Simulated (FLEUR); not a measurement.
A self-consistent single point of CeO₂ (Fm-3m, 3 atoms in the cell) with FLEUR.

Method: PBE, all-electron FLAPW (FLEUR), scalar-relativistic valence with spin-orbit coupling in second variation (FLEUR).

```
CELL_PARAMETERS angstrom
      0.00000     2.70940     2.70940
      2.70940     0.00000     2.70940
      2.70940     2.70940     0.00000
ATOMIC_POSITIONS crystal
  Ce 0.00000 0.00000 0.00000
  O  0.25000 0.25000 0.25000
  O  0.75000 0.75000 0.75000
```

Reference input (self-consistent single point, DFT, PBE, all-electron FLAPW (FLEUR), scalar-relativistic valence): Kmax = 4 1/bohr; GmaxXC = 16 1/bohr; xcFunctional = pbe; jspins = 1; l_soc = F; mode = hist; fermiSmearingEnergy = 0.00183747 Htr; mesh (inpgen div1-3) = 6 6 6; inpgen gamma flag = true; Gmax = 16 1/bohr; numbands = 0; maxIterBroyd = 40. This run's input differs from it in these lines:

```diff
@@ -16,2 +16,3 @@
 &kpt div1=6 div2=6 div3=6 gamma=t /
+&soc 0.0 0.0 /
 &end /
@@ -29,5 +30,5 @@
       <magnetism jspins="1"/>
-      <soc l_soc="F" theta="0.0" phi="0.0" spav="F"/>
+      <soc l_soc="T" theta="0.0" phi="0.0" spav="F"/>
       <expertModes spex="0" secvar="F"/>
-      <geometryOptimization l_f="T" forcealpha="1.0" forcemix="BFGS" epsdisp="0.00001" epsforce="0.00001"/>
+      <geometryOptimization l_f="F" forcealpha="1.0" forcemix="BFGS" epsdisp="0.00001" epsforce="0.00001"/>
       <ldaU l_linMix="F" mixParam="0.05" spinf="1.0"/>
```

Log, with long lists cut:

```
 Iteration:     1   Distance:      30.85883413 me/bohr^3
 Iteration:     2   Distance:      25.88461289 me/bohr^3
 Iteration:     3   Distance:      19.94165137 me/bohr^3
 Iteration:     4   Distance:      10.40178122 me/bohr^3
 Iteration:     5   Distance:      11.87847127 me/bohr^3
   [... 71 lines left out ...]
 Iteration:    77   Distance:       0.00011475 me/bohr^3
 Iteration:    78   Distance:       0.00006947 me/bohr^3
 Iteration:    79   Distance:       0.00028546 me/bohr^3
 Iteration:    80   Distance:       0.00006665 me/bohr^3
 Run finished successfully
 Stop message:
   all done

[file out, last iteration]
             iter=     80
[...]
          total density-effective poten   -1.5201248369E+04
          total charge density-energy d   -2.2736706739E+02
 Updated energy parameters for spin:           1
[...]
 fermi energy and band-weighting factors:
   [... 7 lines left out ...]

[...]
FERMIE:
   [... lines left out ...]
          first approx. to ef    (T=0)  :   0.349885 htr   (energy of the highest occ. eigenvalue)
FERHIS:  Fermi-Energy by histogram:
          bandgap                     :   0.073567 htr
          charge neutrality (T=0)     :   0.000000    (zero if the highest occ. eigenvalue is "entirely" occupied)
 Direct bandgap for spin            1 :    7.6234071285743332E-002  Htr
   [... lines left out ...]
 ---->    total energy=                    -9016.0922206769 htr
 ---->    (input%tkb*entropy) TS=              0.0000000000 htr
 ---->    free energy=                     -9016.0922206769 htr
      extrapolation for T->0
 ---->    total electron energy=           -9016.0922206769 htr
 ***** TOTAL FORCES ON ATOMS *****
 TOTAL FORCE FOR ATOM TYPE=  1  X=  0.000   Y=  0.000   Z=  0.000
                       FX_TOT= 0.000000 FY_TOT= 0.000000 FZ_TOT= 0.000000
 TOTAL FORCE FOR ATOM TYPE=  2  X=  2.560   Y=  2.560   Z=  2.560
                       FX_TOT= 0.000000 FY_TOT= 0.000000 FZ_TOT= 0.000000
No new postions, force convergence required= 0.00001; max force distance= 0.00000
---->    distance of charge densities for spin  1                 it=   80:     0.000067 me/bohr**3
GENERALIZED ANDERSON MIXING: alpha=   0.05000 History-length=1
     ******* it= 80  is completed********
```

The run ended unconverged after 80 iterations. 

The starting cell comes from a database of computed structures (which also holds hypothetical and non-ambient phases and stackings), without a prior relaxation at this level. Its lattice was rescaled by a random factor within 2.5 % of one. Values depend on the basis (sphere radii, cutoffs, local orbitals), which need not be converged.

Cost on one core of a shared machine: roughly 3 min.
